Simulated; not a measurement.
Consider this model of amorphous Zr20O37N2. The frame is taken from the quench, at a set temperature of 300 K (mean kinetic temperature of the stretch 359 K), run with the CHGNet potential and a short-range wall. O and N atoms were pushed apart under 1.9 Å during the dynamics, to hinder bonds among them. The volume is set by the preparation, not predicted. It is a model cell: composition and starting density were chosen by hand, and all elements were melted together. The stretch lasted under a few ps.

```
CELL_PARAMETERS angstrom
      9.10762     0.00000     0.00000
      0.00000     9.10762     0.00000
      0.00000     0.00000     9.10762
ATOMIC_POSITIONS crystal
  Zr 0.11567 0.51841 0.23818
  Zr 0.79014 0.32153 0.15967
  Zr 0.42846 0.04905 0.98838
  Zr 0.42948 0.38355 0.09538
  Zr 0.42833 0.83185 0.33314
  Zr 0.24164 0.62986 0.90540
  Zr 0.92682 0.30484 0.50478
  Zr 0.70061 0.65022 0.05053
  Zr 0.51822 0.80665 0.71239
  Zr 0.10117 0.25678 0.88041
  Zr 0.99307 0.63867 0.63815
  Zr 0.69834 0.57872 0.39662
  Zr 0.79171 0.91771 0.37406
  Zr 0.53787 0.17150 0.52211
  Zr 0.13929 0.12851 0.26827
  Zr 0.01900 0.88282 0.00390
  Zr 0.21180 0.99164 0.61624
  Zr 0.78354 0.09148 0.79964
  Zr 0.31156 0.45737 0.54181
  Zr 0.60822 0.47266 0.73530
  O  0.18302 0.06621 0.04467
  O  0.80644 0.86031 0.00466
  O  0.88070 0.72333 0.45045
  O  0.33578 0.25269 0.90656
  O  0.16043 0.46976 0.74784
  O  0.32500 0.84719 0.85047
  O  0.78801 0.01393 0.59548
  O  0.69489 0.43918 0.94433
  O  0.54054 0.41542 0.50439
  O  0.01045 0.69962 0.85615
  O  0.89560 0.20744 0.99777
  O  0.26388 0.97516 0.37751
  O  0.30928 0.60908 0.35781
  O  0.44287 0.88266 0.13201
  O  0.31810 0.22917 0.57545
  O  0.58251 0.74879 0.50362
  O  0.73857 0.24838 0.39308
  O  0.63111 0.23781 0.72651
  O  0.05559 0.13048 0.48337
  O  0.15011 0.70550 0.10654
  O  0.94972 0.97538 0.22854
  O  0.08024 0.48234 0.48242
  O  0.15377 0.78079 0.59096
  O  0.44103 0.59385 0.00639
  O  0.93466 0.26865 0.72398
  O  0.28496 0.31601 0.26459
  O  0.05159 0.01922 0.81447
  O  0.56827 0.19909 0.08478
  O  0.67986 0.68506 0.79965
  O  0.59654 0.47003 0.21618
  O  0.59306 0.97642 0.86076
  O  0.16370 0.43150 0.03566
  O  0.99915 0.30160 0.26519
  O  0.43878 0.98103 0.60484
  O  0.66309 0.75888 0.24315
  O  0.57631 0.02255 0.35423
  O  0.80859 0.49171 0.59545
  N  0.40345 0.58283 0.71801
  N  0.86634 0.53714 0.18387
```

Calculation: PBE, scalar-relativistic without spin-orbit coupling (plane waves to 420 eV, PAW). Sampling: the zone centre alone; Fermi-Dirac width 0.02 eV; no spin polarisation.

Question: What static pressure (without the ions' kinetic part) does the frame have on this sampling and cutoff?

Answer: -4.03 GPa

Question: List the forces that the calculation returns.

Answer: 
```
atom     Fx     Fy     Fz
----  -----  -----  -----
Zr1   -0.63   0.79  -0.69
Zr2   -1.00   0.02  -1.10
Zr3   -0.21  -0.76  -0.13
Zr4   -0.52  -0.33  -0.47
Zr5   -0.02  -0.23  -0.26
Zr6    0.53  -0.63  -1.44
Zr7   -0.43  -0.51   0.13
Zr8    0.29  -0.17  -1.71
Zr9   -0.93  -1.80   2.51
Zr10   0.06   0.75   0.94
Zr11   0.31   0.06   0.94
Zr12  -0.08  -0.35  -0.68
Zr13  -0.46   0.55   0.08
Zr14   0.75   0.57  -0.35
Zr15   0.29  -0.65  -0.71
Zr16   0.20  -0.37   0.61
Zr17  -0.98  -0.22  -0.51
Zr18   0.70   0.24   0.66
Zr19  -0.05   1.06   1.05
Zr20   0.76   0.46   1.36
O21   -0.06   0.23   1.69
O22    0.65  -0.33  -0.28
O23   -0.38   0.76   0.05
O24    0.50  -0.41   0.12
O25   -1.10  -0.09  -0.25
O26   -0.18   0.71  -0.64
O27   -0.54  -0.59  -0.56
O28   -0.35  -0.01   0.51
O29   -0.61   0.31   0.45
O30    0.61   0.32  -0.83
O31    0.41  -0.45  -0.71
O32   -0.20  -0.10   0.30
O33    0.28   0.14  -0.09
O34   -0.71   0.55  -0.47
O35    0.45   0.19  -0.09
O36   -0.01  -0.57  -0.73
O37    0.98   0.62  -0.46
O38   -0.21  -0.18  -0.86
O39    0.78  -1.41   0.89
O40   -0.66   1.07   0.38
O41    0.40   0.22   0.76
O42   -0.38  -0.40  -0.81
O43   -0.05   0.96   0.05
O44    0.22  -0.91   0.98
O45    0.47  -0.45   0.03
O46    0.41  -0.05  -0.04
O47   -0.15   0.36  -1.40
O48   -0.52   0.32   0.32
O49    0.46  -0.40   0.12
O50    0.39   0.14   0.66
O51    0.17   0.20  -0.76
O52    0.28   0.03  -0.15
O53   -0.45   0.29   0.44
O54   -1.02   0.56  -0.38
O55    0.14   0.01   1.67
O56    0.65  -0.77   0.77
O57   -0.71   0.43  -0.43
N58    1.43  -0.07  -1.18
N59    0.02   0.31   0.72
```
(forces in eV/Å)
